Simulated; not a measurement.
Worked calculations on one periodic cell of amorphous carbon (C$_{64}$): C64, 64 atoms, volume 691.1 Å³, made by a melt-quench on the CHGNet potential and relaxed with DFT. It is a model cell: composition and starting density were chosen by hand, and all elements were melted together. Method: PBE-D3(BJ), scalar-relativistic without spin-orbit coupling (plane waves to 420 eV, PAW). Sampling: a 2×2×2 Γ-centred mesh; Fermi-Dirac width 0.01 eV; collinear spin, started from moments on atoms (at the end a net moment of 1.8 μB, with unpaired spins of both signs, a broken-symmetry state; no other order was tried). Its volume was relaxed, its shape was free, and it stands at a mean pressure of 0.0 GPa with stress components up to 0.2 GPa; the relaxation ran on one k-point at (1/4, 1/4, 1/4). Its density went from a set 1.83 to 1.85 g/cm³. The cell is small and was quenched far faster than a real film, so it is one sample of the glass.

Total energies at the same level (extrapolated to zero smearing): the glass cell -16021.793 eV at 0.0 GPa; graphite, relaxed, -1004.3409 eV for 4 atoms.

**Question.** How much energy would crystallisation to that phase release at 0 K?

**Answer.** Per atom: -16021.793/64 − (-1004.3409/4) = -250.3405 − (-251.0852) = +0.7447 eV. A formula unit has 1 atom, so this is 1 × 0.7447 = 0.745 eV, or 72 kJ/mol (1 eV = 96.485 kJ/mol). Read it as an upper bound for a slowly cooled glass; no measured value is set beside it.

The cell was scaled and its atoms relaxed again at each volume (one k-point at (1/4, 1/4, 1/4)): 649.7 Å³, 9.28 GPa; 691.1 Å³, 0.01 GPa; 732.6 Å³, -7.85 GPa.

**Question.** Estimate the bulk modulus over this range from B = −dP/d ln V.

**Answer.** Between the ends: −(-7.85 − 9.28) / ln(732.6/649.7) = 143 GPa, a mean over the range at 0 K with the atoms relaxed.
